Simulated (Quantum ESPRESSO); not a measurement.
## Quantum ESPRESSO run on La2AlGe3 (Imm2, 6 atoms in the cell): self-consistent single point

Method of the run: LDA (PZ), GBRV 1.5 ultrasoft (LDA) pseudopotentials (plane waves; Quantum ESPRESSO).

Input as run:

```fortran
&CONTROL
  calculation = 'scf'
  prefix = 'La2AlGe3'
  outdir = './tmp'
  pseudo_dir = './'
  tprnfor = .true.
  tstress = .true.
/
&SYSTEM
  ibrav = 11
  celldm(1) = 8.177052811
  celldm(2) = 1.02980973444
  celldm(3) = 3.46066774360
  nat = 6
  ntyp = 3
  ecutwfc = 50
  ecutrho = 250
  occupations = 'smearing'
  smearing = 'marzari-vanderbilt'
  degauss = 0.0073499
/
&ELECTRONS
  conv_thr = 1.0d-9
  mixing_beta = 0.7
/
ATOMIC_SPECIES
La   138.9055  la_lda_v1.uspp.F.UPF
Al    26.9815  al_lda_v1.uspp.F.UPF
Ge    72.6300  ge_lda_v1.4.uspp.F.UPF
ATOMIC_POSITIONS {angstrom}
La    0.000000000    0.000000000    5.666572443
La   -2.163555000    0.000000000    1.825414711
Al    0.000000000   -2.228050000    3.116532483
Ge    0.000000000    0.000000000   14.362824167
Ge    0.000000000    0.000000000   11.837043204
Ge    0.000000000   -2.228050000    0.628337992
K_POINTS {automatic}
5 5 5  0 0 0
```

Log, with long lists cut:

```
     G-vector sticks info
     --------------------
     sticks:   dense  smooth     PW     G-vecs:    dense   smooth      PW
     Sum        2403    1929    575                65027    46587    7635

     bravais-lattice index     =           11
     lattice parameter (alat)  =       8.1771  a.u.
     unit-cell volume          =     974.2655 (a.u.)^3
     number of atoms/cell      =            6
     number of atomic types    =            3
     number of electrons       =        67.00
     number of Kohn-Sham states=           41
     kinetic-energy cutoff     =      50.0000  Ry
     charge density cutoff     =     250.0000  Ry
     scf convergence threshold =      1.0E-09
     mixing beta               =       0.7000
     number of iterations used =            8  plain     mixing
     Exchange-correlation=  SLA  PZ   NOGX NOGC
                           (   1   1   0   0   0   0   0)

     crystal axes: (cart. coord. in units of alat)
               a(1) = (   0.500000   0.514905   1.730334 )
               a(2) = (  -0.500000   0.514905   1.730334 )
               a(3) = (  -0.500000  -0.514905   1.730334 )

     reciprocal axes: (cart. coord. in units 2 pi/alat)
               b(1) = (  1.000000  0.000000  0.288962 )
               b(2) = ( -1.000000  0.971053  0.000000 )
               b(3) = (  0.000000 -0.971053  0.288962 )

     ./la_lda_v1.uspp.F.UPF
     Pseudo is Ultrasoft + core correction, Zval = 11.0
     Using radial grid of  995 points,  8 beta functions with:
     Q(r) pseudized with  8 coefficients,  rinner =    1.700   1.700   1.700
                                                       1.700   1.700   1.700
                                                       1.700

     ./al_lda_v1.uspp.F.UPF
     Pseudo is Ultrasoft + core correction, Zval =  3.0
     Using radial grid of  893 points,  3 beta functions with:
     Q(r) pseudized with  8 coefficients,  rinner =    0.900   0.900   0.900
                                                       0.900   0.900

     ./ge_lda_v1.4.uspp.F.UPF
     Pseudo is Ultrasoft + core correction, Zval = 14.0
     Using radial grid of  873 points,  6 beta functions with:
     Q(r) pseudized with  8 coefficients,  rinner =    1.400   1.400   1.400
                                                       1.400   1.400

     atomic species   valence    mass     pseudopotential
     La               11.00   138.90550     La( 1.00)
     Al                3.00    26.98150     Al( 1.00)
     Ge               14.00    72.63000     Ge( 1.00)

      4 Sym. Ops. (no inversion) found

   Cartesian axes

     site n.     atom                  positions (alat units)
         1        La     tau(   1) = (   0.0000000   0.0000000   1.3095513  )
         2        La     tau(   2) = (  -0.5000000   0.0000000   0.4218554  )
         3        Al     tau(   3) = (   0.0000000  -0.5149049   0.7202342  )
         4        Ge     tau(   4) = (   0.0000000   0.0000000   3.3192649  )
         5        Ge     tau(   5) = (   0.0000000   0.0000000   2.7355540  )
         6        Ge     tau(   6) = (   0.0000000  -0.5149049   0.1452096  )

     number of k points=    27  Marzari-Vanderbilt smearing, width (Ry)=  0.0073
                       cart. coord. in units 2pi/alat
        k(    1) = (   0.0000000   0.0000000   0.0000000), wk =   0.0160000
        k(    2) = (   0.0000000  -0.1942106   0.0577923), wk =   0.0640000
        k(    3) = (   0.0000000  -0.3884213   0.1155846), wk =   0.0640000
   [... 24 lines left out ...]

     Dense  grid:    65027 G-vectors     FFT dimensions: (  80,  80,  80)

     Smooth grid:    46587 G-vectors     FFT dimensions: (  72,  72,  72)

     Initial potential from superposition of free atoms

     starting charge      66.9384, renormalised to      67.0000

     negative rho (up, down):  1.676E-01 0.000E+00

     Self-consistent Calculation

     iteration #  1     ecut=    50.00 Ry     beta= 0.70
     Davidson diagonalization with overlap
     ethr =  1.00E-02,  avg # of iterations =  2.0

     Threshold (ethr) on eigenvalues was too large:
     Diagonalizing with lowered threshold

     Davidson diagonalization with overlap
     ethr =  6.92E-05,  avg # of iterations =  5.1

     negative rho (up, down):  1.362E-01 0.000E+00

     total energy              =    -850.62643212 Ry
     estimated scf accuracy    <       0.04873243 Ry

     iteration #  2     ecut=    50.00 Ry     beta= 0.70
     Davidson diagonalization with overlap
     ethr =  7.27E-05,  avg # of iterations = 14.6

     negative rho (up, down):  1.316E-01 0.000E+00

     total energy              =    -850.60809323 Ry
     estimated scf accuracy    <       0.10463084 Ry

     iteration #  3     ecut=    50.00 Ry     beta= 0.70
     Davidson diagonalization with overlap
     c_bands:  1 eigenvalues not converged
     c_bands:  1 eigenvalues not converged
     c_bands:  1 eigenvalues not converged
     c_bands:  1 eigenvalues not converged
     c_bands:  1 eigenvalues not converged
     c_bands:  1 eigenvalues not converged
     c_bands:  1 eigenvalues not converged
     c_bands:  1 eigenvalues not converged
     c_bands:  1 eigenvalues not converged
     c_bands:  1 eigenvalues not converged
     ethr =  7.27E-05,  avg # of iterations = 17.4

     negative rho (up, down):  1.246E-01 0.000E+00

     total energy              =    -850.62949869 Ry
     estimated scf accuracy    <       0.06362858 Ry

   [... 7 blocks of this kind left out ...]

     iteration # 11     ecut=    50.00 Ry     beta= 0.70
     Davidson diagonalization with overlap
     ethr =  2.58E-12,  avg # of iterations =  7.4

     negative rho (up, down):  1.245E-01 0.000E+00

     total energy              =    -850.63698228 Ry
     estimated scf accuracy    <          3.1E-09 Ry

     iteration # 12     ecut=    50.00 Ry     beta= 0.70
     Davidson diagonalization with overlap
     ethr =  2.58E-12,  avg # of iterations =  3.6

     negative rho (up, down):  1.245E-01 0.000E+00

     End of self-consistent calculation

          k = 0.0000 0.0000 0.0000 (  5827 PWs)   bands (ev):

   -22.2888 -22.1888 -14.0154 -14.0080 -13.9346 -13.9164 -13.9135 -13.8511
   -13.8332 -13.8262 -13.8094 -13.7915 -13.7911 -13.7821 -13.7808 -13.7703
   -13.7529  -6.1393  -5.8778  -5.8446  -5.7844  -5.7336  -5.7233  -0.4812
     1.7000   3.1348   7.5799   7.9965   8.4438   8.4628   8.8393   9.1520
    10.1366  10.2735  10.7172  11.6752  11.9485  12.0730  12.0895  12.2595
    12.5010

          k = 0.0000-0.1942 0.0578 (  5823 PWs)   bands (ev):

   -22.2852 -22.1862 -14.0327 -14.0072 -13.9401 -13.9190 -13.9093 -13.8411
   -13.8350 -13.8158 -13.8103 -13.7914 -13.7872 -13.7869 -13.7764 -13.7684
   -13.7536  -6.1007  -5.9774  -5.8755  -5.8346  -5.7331  -5.7230  -0.1217
     1.6603   3.1892   6.0015   8.1218   8.2981   8.5381   8.8825   9.6585
    10.1752  10.4711  11.2401  11.3758  11.6075  11.9189  12.1696  12.3805
    12.3885

   [... 25 blocks of this kind left out ...]

     the Fermi energy is    10.7171 ev

!    total energy              =    -850.63698228 Ry
     estimated scf accuracy    <          3.4E-10 Ry
     smearing contrib. (-TS)   =      -0.00046869 Ry
     internal energy E=F+TS    =    -850.63651360 Ry

     The total energy is F=E-TS. E is the sum of the following terms:
     one-electron contribution =    -457.51235692 Ry
     hartree contribution      =     281.80965036 Ry
     xc contribution           =    -273.83534985 Ry
     ewald contribution        =    -401.09845719 Ry

     convergence has been achieved in  12 iterations

     negative rho (up, down):  1.245E-01 0.000E+00

     Forces acting on atoms (cartesian axes, Ry/au):

     atom    1 type  1   force =     0.00000000    0.00000000    0.00189785
     atom    2 type  1   force =     0.00000000    0.00000000   -0.00262285
     atom    3 type  2   force =     0.00000000    0.00000000   -0.00042272
     atom    4 type  3   force =     0.00000000    0.00000000   -0.00469480
     atom    5 type  3   force =     0.00000000   -0.00000000    0.00137932
     atom    6 type  3   force =    -0.00000000    0.00000000    0.00446321

     Total force =     0.007384     Total SCF correction =     0.000081

     negative rho (up, down):  1.245E-01 0.000E+00
          total   stress  (Ry/bohr**3)                   (kbar)     P=      -46.64
  -0.00030295  -0.00000000   0.00000000          -44.57       -0.00        0.00
  -0.00000000  -0.00033503  -0.00000000           -0.00      -49.28       -0.00
  -0.00000000   0.00000000  -0.00031320           -0.00        0.00      -46.07

   JOB DONE.
```

The run converged in 12 iterations.

The starting cell comes from a database of computed structures (which also holds hypothetical and non-ambient phases and stackings), without a prior relaxation at this level. With a pressure of about -5 GPa the cell is away from its equilibrium volume at this level.

Cost on one core of a shared machine: roughly 5 min.
